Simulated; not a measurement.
# A self-consistent single point of a (110) slab of GaN (cut from a parent of space group no. 216; 12 atoms in the cell) with the unnamed code

Computed with PBE (plane waves, PAW; the unnamed code).

Input as run:

Unnamed-code input:
```yaml
# GaN
crystal:
  lattice:
    - [4.49740000, 0.00000000, 0.00000000]
    - [0.00000000, 3.18014200, 0.00000000]
    - [0.00000000, 0.00000000, 21.95030200]
  atoms:
    - { symbol: Ga, position: [0.00000000, 0.75000000, 0.39134400] }
    - { symbol: Ga, position: [0.50000000, 0.25000000, 0.31890200] }
    - { symbol: Ga, position: [0.00000000, 0.75000000, 0.53622100] }
    - { symbol: Ga, position: [0.50000000, 0.25000000, 0.46377900] }
    - { symbol: Ga, position: [0.00000000, 0.75000000, 0.68109800] }
    - { symbol: Ga, position: [0.50000000, 0.25000000, 0.60866100] }
    - { symbol: N, position: [0.25000000, 0.75000000, 0.31890200] }
    - { symbol: N, position: [0.75000000, 0.25000000, 0.39134400] }
    - { symbol: N, position: [0.25000000, 0.75000000, 0.46377900] }
    - { symbol: N, position: [0.75000000, 0.25000000, 0.53622100] }
    - { symbol: N, position: [0.25000000, 0.75000000, 0.60866100] }
    - { symbol: N, position: [0.75000000, 0.25000000, 0.68109800] }
basis:
  ecutwfc: 420.0
kpoints:
  mp_grid: { grid: [3, 5, 1] }
hamiltonian:
  xc: pbe
  pseudopotentials: { kind: paw }
scf:
  occupations: { method: fermi_dirac, width: 0.02 }
output:
  forces: true
  eigenvalues: true
  stress: true
```

Output (repeated stretches shortened):

```
WARN the atoms were moved onto the symmetric positions of the space group found under crystal.symmetry.tolerance 1.0e-5 (fractional …
WARN dft: RAYON_NUM_THREADS=1 ignored (pool sized by the plan → 1); use --threads N
Pseudopotentials: kind: paw
Pseudopotential: Ga, paw, valence charge 13
Pseudopotential: N, paw, valence charge 5
Crystal: 12 atoms, lattice volume = 313.941 Å³
Basis set: ecut = 420 eV, 6133 PW (Γ), exchange–correlation on 64×48×300 points (8 copies of the dense FFT grid, shifted against one another)
Bands: 66, of which v1, the nominal top of the filled ones, is band 54 counted from 1 (53 counted from 0)
Symmetry: 4 space group operations
Space group: Pmn21 (ITA 31), of the structure as read, at distance tolerance 6.8e-5 Å
k-points: 6 of 15 (time reversal used)
Initial density: superposition of atomic densities (neutral atoms: chi_scale 0, normalization atom), corrected by the library's trained network
Initial wavefunctions: pseudopotential atomic-orbital guess
Eigensolver: davidson
Functional: x = pbe(κ = 0.804, μ = 0.2195149727645171), c = pbe(β = 0.06672455060314922)
SCF iter   1: F=—  HF=-25003.441558 eV  |F-HF|=—  |Δ(HF+E_count)|=         —  Δρ=2.21e-3  dr2=1.82e-2  ethr=1.77e-3  ⟨swp⟩=7.0  Hψ=1652  notcnv=0  defer=8
all-band conjugate gradients solve this SCF's bands
preconditioner: auto → Resta (q_TF=auto, 2.284 Å⁻¹)
SCF iter   2: F=—  HF=-25003.442919 eV  |F-HF|=—  |Δ(HF+E_count)|=   1.36e-3  Δρ=1.37e-3  dr2=4.39e-3  ethr=1.69e-5  ⟨swp⟩=2.8  Hψ=648  notcnv=0  defer=28
SCF iter   3: F=—  HF=-25003.443113 eV  |F-HF|=—  |Δ(HF+E_count)|=   1.94e-4  Δρ=6.00e-4  dr2=1.57e-3  ethr=4.07e-6  ⟨swp⟩=2.5  Hψ=621  notcnv=0  defer=28
SCF iter   4: F=—  HF=-25003.443248 eV  |F-HF|=—  |Δ(HF+E_count)|=   1.35e-4  Δρ=1.32e-4  dr2=4.59e-5  ethr=1.45e-6  ⟨swp⟩=2.5  Hψ=513  notcnv=0  defer=28
SCF iter   5: F=—  HF=-25003.443387 eV  |F-HF|=—  |Δ(HF+E_count)|=   1.39e-4  Δρ=6.27e-5  dr2=8.33e-6  ethr=4.25e-8  ⟨swp⟩=2.2  Hψ=729  notcnv=0  defer=28
SCF iter   6: F=—  HF=-25003.443394 eV  |F-HF|=—  |Δ(HF+E_count)|=   7.10e-6  Δρ=1.58e-5  dr2=1.36e-6  ethr=7.71e-9  ⟨swp⟩=2.8  Hψ=747  notcnv=0  defer=28
SCF iter   7: F=—  HF=-25003.443395 eV  |F-HF|=—  |Δ(HF+E_count)|=   3.18e-7  Δρ=6.68e-6  dr2=1.21e-7  ethr=1.26e-9  ⟨swp⟩=2.0  Hψ=629  notcnv=0  defer=28
SCF iter   8: F=-25003.443395 eV  HF=-25003.443395 eV  |F-HF|=1.13e-8  |Δ(HF+E_count)|=   1.35e-7  Δρ=2.67e-6  dr2=1.85e-8  ethr=9.26e-11  ⟨swp⟩=16.5  Hψ=1944  notcnv=0
SCF 1 converged in 8 iterations: F = -25003.443395 eV  dr2 = 1.85e-8
SCF converged after 8 iterations
Free energy (F): -25003.443395 eV
Harris-Foulkes:  -25003.443395 eV  (|F-HF|=1.13e-8)
Internal energy: -25003.443395 eV  (E = F + TS)
E sigma→0 (E₀):  -25003.443395 eV
Fermi energy:    1.739308 eV
--- Per-component energies (eV) ---
  E_band       = -941.005016
  E_kinetic    = 1471.614234
  E_local      = -99123.388538  (includes V_loc(G=0)·N_el)
  E_nonlocal   = 2843.342014
  E_hartree    = 48641.662359
  E_xc         = -768.784594
  E_vxc        = -798.936743  (∫ρ·V_xc dr)
  E_paw        = -12717.360526  (= ΣΔE_a)
  E_vpaw       = -2616.983342  (= ΣTr[D̂ρ^β])
  E_aug_tail   = 0.000485  (compensation charges beyond the density's cutoff)
  E_ewald      = 34649.471171
  E_smearing   = -0.000000  (= −TS)
  E_closure    = -0.000000  (closes the sum)
  Σ components = -25003.443395   (vs F -25003.443395, Δ=0.00e0)
--- Forces (eV/Å), atoms counted from 1 ---
  atom   1  Ga     0.40543102    -0.00000000    -0.51846260
  atom   2  Ga    -2.32507037     0.00000000     1.16840346
  atom   3  Ga    -0.20353739     0.00000000    -0.04813063
  atom   4  Ga    -0.20353739     0.00000000     0.04813063
  atom   5  Ga    -2.32507037     0.00000000    -1.16840346
  atom   6  Ga     0.40543102    -0.00000000     0.51846260
  atom   7  N      1.41346465    -0.00000000    -0.97607640
  atom   8  N      0.64133691    -0.00000000    -0.48081139
  atom   9  N      0.06839951    -0.00000000     0.34778280
  atom  10  N      0.06839951    -0.00000000    -0.34778280
  atom  11  N      0.64133691    -0.00000000     0.48081139
  atom  12  N      1.41346465    -0.00000000     0.97607640
  max |Σ_I F_I| component: 4.86e-5 eV/Å
--- Stress (GPa, compression-positive) ---
       -0.517457      -0.000000       0.000000
       -0.000000       0.848462       0.000000
        0.000000       0.000000       1.331890
  P = ⅓ Tr σ = 0.5543 GPa (5.543 kbar)
  The stress holds the Pulay correction. Without it, at fixed plane waves, as pw.x and ABINIT print it: P = 0.3353 GPa
--- Band table (eV; the first three rows and the last of 6) ---
  k-point 0: bands = ["-14.6723", "-14.2598", "-13.9301", "-13.8068", "-13.2789", "-13.2771", "-12.5059", "-12.4956", "-12.4588", "-12.4578", "-12.4095", "-12.4066", "-12.3656", "-12.3424", "-12.3019", "-12.2871", "-12.2705", "-12.2696", "-12.2647", [...]
  k-point 1: bands = ["-14.4283", "-14.1126", "-13.8799", "-13.7987", "-13.2437", "-13.2425", "-12.5141", "-12.5140", "-12.4520", "-12.4403", "-12.3604", "-12.3530", "-12.3045", "-12.2967", "-12.2866", "-12.2684", "-12.2643", "-12.2352", "-12.2172", [...]
  k-point 2: bands = ["-14.0266", "-13.9191", "-13.8316", "-13.8208", "-13.2335", "-13.2333", "-12.4962", "-12.4955", "-12.4267", "-12.4210", "-12.3786", "-12.3780", "-12.2796", "-12.2644", "-12.2594", "-12.2428", "-12.2299", "-12.2195", "-12.1387", [...]
  k-point 5: bands = ["-13.9856", "-13.9250", "-13.8470", "-13.8443", "-13.2397", "-13.2396", "-12.4922", "-12.4922", "-12.4433", "-12.4430", "-12.3672", "-12.3667", "-12.2908", "-12.2781", "-12.2672", "-12.2528", "-12.2227", "-12.2173", "-12.1687", [...]
```

The run converged in 8 iterations.

The starting cell has typed, rounded lattice constants, without a prior relaxation at this level. The slab is cut from that crystal, and its faces are unrelaxed. Its lattice was rescaled by up to half a per cent. Spin polarisation is off, though cut faces can carry moments; a gap of a slab can lie between surface states. Forces in this geometry exceed 1 eV/Å.
